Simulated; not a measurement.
**A computed series for TiS2: element substitutions**

The parent structure is TiS2 in the CdI2 type structure (space group P-3m1, No. 164; a = 3.360 Å, c = 5.523 Å; layered, stacked along the Cartesian z axis).

Each row replaces one element on all its sites; cell and atoms are relaxed.

All numbers come from PBE-D3(BJ), PAW, 420 eV (no SOC), earlier PAW set.

```tsv
change	volume per atom	band gap
base	18.00 Å³	zero
Ti → Zr	21.82 Å³	0.66 eV
S → O	11.57 Å³	2.51 eV
Ti → Sn	22.57 Å³	1.27 eV
```

Whether these cells are dynamically stable was not tested. As relaxed here, TiO2 is a hypothetical phase, not in the database extracts checked. All final runs are without spin polarisation. The zero or small gap of TiS2 can change with the level of theory.
